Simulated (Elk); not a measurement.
# Worked example: self-consistent single point of a sheet of ZrS₂ (3 atoms in the cell) in Elk

Method: PBE, all-electron FP-LAPW, Elk's shipped species files, APW+lo basis with extra local orbitals in Elk.

Input:

```
tasks
  0

xctype
  20

rgkmax
  7.5

gmaxvr
  14.0

nxlo
  2

lorbcnd
  .true.

rmtscf
  0.95

lmaxi
  3

stype
  0

swidth
  0.00183747

maxscl
  100

scale
  6.84339108

avec
    1.0000000000    0.0000000993    0.0000000000
   -0.5000000860    0.8660253541    0.0000000000
    0.0000000000    0.0000000000    4.6798167237

sppath
  './'

atoms
  2
  'Zr.in'
  1
  0.0000000000  0.0000000000  0.5000000000    0.0 0.0 0.0
  'S.in'
  2
  0.3333333333  0.6666666667  0.5869560000    0.0 0.0 0.0
  0.6666666667  0.3333333333  0.4130440000    0.0 0.0 0.0

ngridk
  6 6 1
```

The program printed (abridged):

```
│ Elk code version 10.2.4 │

All units are atomic (Hartree, Bohr, etc.)

│ Ground-state run starting from atomic densities │

Lattice vectors :
   6.843391080      0.6795487342E-06   0.000000000
  -3.421696129       5.926550183       0.000000000
   0.000000000       0.000000000       32.02581602

Unit cell volume      :    1298.893534
Brillouin zone volume :   0.1909703967

Muffin-tin inner radius fraction :   0.1000000000E-01

Nuclei treated as point charges

Species :    1 (Zr)
 parameters loaded from : Zr.in
 name : zirconium
 nuclear charge    :   -40.00000000
 electronic charge :    40.00000000
 atomic mass :    166291.1791
 muffin-tin radius :    2.470000000
 number of radial points in muffin-tin :    597
 atomic positions (lattice), magnetic fields (Cartesian) :
   1 :   0.00000000  0.00000000  0.00000000    0.00000000  0.00000000  0.00000000

Species :    2 (S)
 parameters loaded from : S.in
 name : sulphur
 nuclear charge    :   -16.00000000
 electronic charge :    16.00000000
 atomic mass :    58450.91926
 muffin-tin radius :    2.090000000
 number of radial points in muffin-tin :    397
 atomic positions (lattice), magnetic fields (Cartesian) :
   1 :   0.33333333 -0.33333333  0.08695600    0.00000000  0.00000000  0.00000000
   2 :  -0.33333333  0.33333333 -0.08695600    0.00000000  0.00000000  0.00000000

Total number of atoms per unit cell :    3

Spin treatment :
 spin-unpolarised

Number of Bravais lattice symmetries :   24
Number of crystal symmetries         :   12
Crystal has inversion symmetry
Real symmetric eigensolver will be used

k-point grid :      6     6     1
k-point offset :    0.000000000       0.000000000       0.000000000
k-point set is reduced with full crystal symmetry group
Total number of k-points :        7

Muffin-tin radius times maximum |G+k| :    7.500000000
 using average radius
Maximum |G+k| for APW functions       :    3.383458647
   [... lines left out ...]
 potential will be trimmed for |G| > 2 gkmax
Constant for pseudocharge density :    9
Radial integration step length :    4

G-vector grid sizes :     32    32   144
Number of G-vectors :    60191

Maximum angular momentum used for
 APW functions                      :    8
 outer part of muffin-tin           :    6
 inner part of muffin-tin           :    3

Total nuclear charge    :   -72.00000000
Total core charge       :    48.00000000
Total valence charge    :    24.00000000
Total excess charge     :    0.000000000
Total electronic charge :    72.00000000

Effective Wigner radius, rₛ :    1.626987251

Number of empty states         :   12
Total number of valence states :   24
Total number of core states    :   48

Conduction state local-orbitals added automatically
Total number of local-orbitals :  210

Exchange-correlation functional :     20     0     0
 Perdew-Burke-Ernzerhof, Phys. Rev. Lett. 77, 3865 (1996)
 gradient requirement :    1
 generalised gradient approximation (GGA)

Smearing type :    0
 Gaussian
Smearing width :   0.1837470000E-02
Effective electronic temperature (K) :    580.2271348

Mixing type :    3
 Broyden mixing, J. Phys. A: Math. Gen. 17, L317 (1984)

Kohn-Sham potential initialised from atomic data
│ Self-consistent loop started │
│ Loop number : 1 │
 total energy                :     -4402.10684177
│ Loop number : 2 │
 total energy                :     -4402.12092135
RMS change in Kohn-Sham potential (target) :   0.3200896429     (  0.1000000000E-05)
Absolute change in total energy (target)   :   0.1407958024E-01 (  0.1000000000E-03)
│ Loop number : 3 │
 total energy                :     -4401.95956827
RMS change in Kohn-Sham potential (target) :   0.3146092033     (  0.1000000000E-05)
Absolute change in total energy (target)   :   0.1578331803     (  0.1000000000E-03)
│ Loop number : 4 │
 total energy                :     -4402.17099882
RMS change in Kohn-Sham potential (target) :   0.2831693407     (  0.1000000000E-05)
Absolute change in total energy (target)   :   0.1719722494     (  0.1000000000E-03)
│ Loop number : 5 │
 total energy                :     -4401.32839103
RMS change in Kohn-Sham potential (target) :   0.2480148752     (  0.1000000000E-05)
Absolute change in total energy (target)   :   0.7996147256     (  0.1000000000E-03)
   [... lines left out ...]
Absolute change in total energy (target)   :   0.1072777761E-02 (  0.1000000000E-03)
│ Loop number : 23 │
 total energy                :     -4397.94335383
RMS change in Kohn-Sham potential (target) :   0.6409290059E-05 (  0.1000000000E-05)
Absolute change in total energy (target)   :   0.1000791435E-03 (  0.1000000000E-03)
│ Loop number : 24 │
 total energy                :     -4397.94340402
RMS change in Kohn-Sham potential (target) :   0.2393360649E-05 (  0.1000000000E-05)
Absolute change in total energy (target)   :   0.2517186113E-04 (  0.1000000000E-03)
│ Loop number : 25 │
 total energy                :     -4397.94338595
RMS change in Kohn-Sham potential (target) :   0.1043702408E-05 (  0.1000000000E-05)
Absolute change in total energy (target)   :   0.1177587001E-04 (  0.1000000000E-03)
│ Loop number : 26 │
 total energy                :     -4397.94339119
RMS change in Kohn-Sham potential (target) :   0.2631710698E-06 (  0.1000000000E-05)
Absolute change in total energy (target)   :   0.2292421414E-05 (  0.1000000000E-03)
Convergence targets achieved

│ Loop number : 27 │

Energies :
 Fermi                       :    -0.783688430454E-01
 sum of eigenvalues          :     -2601.75284954
 electron kinetic            :      4520.82201877
 core electron kinetic       :      4425.39373371
 Coulomb                     :     -8752.96983456
 Coulomb potential           :     -6907.25022335
 nuclear-nuclear             :      804.091064287
 electron-nuclear            :     -12206.8715743
 Hartree                     :      2649.81067550
 Madelung                    :     -5299.34472289
 xc potential                :     -215.324644954
 exchange                    :     -162.530718189
 correlation                 :     -3.26485359925
 total energy                :     -4397.94338758

Density of states at Fermi energy :   0.4751260269E-06
 (states/Hartree/unit cell)

Estimated indirect band gap :   0.3550452293E-01
 from k-point      1 to k-point      4
Estimated direct band gap   :   0.5996753164E-01
 at k-point      1

Charges :
 core                        :    48.00000000
 valence                     :    24.00000000
 interstitial                :    5.970645562
 muffin-tins (core leakage)
  species :    1 (Zr)
   atom    1                 :    37.57332134     (  0.7167089159E-05)
  species :    2 (S)
   atom    1                 :    14.22801655     (  0.1453545554E-03)
   atom    2                 :    14.22801655     (  0.1453545554E-03)
 total in muffin-tins        :    66.02935444
 total calculated charge     :    71.99450014
 total charge                :    72.00000000
 error                       :   0.5499859397E-02

│ Self-consistent loop stopped │
```

The run converged in 27 iterations. The count includes the last loop, which Elk runs after its targets are met.

The starting cell was generated: these elements placed on a structure prototype, without a prior relaxation; it need not be a known phase or ordering of this composition. Its lattice was rescaled in the plane by a random factor within 2.5 % of one. Values depend on the basis (sphere radii, cutoffs, local orbitals), which need not be converged.

Cost on one core of a shared machine: roughly 60 s.
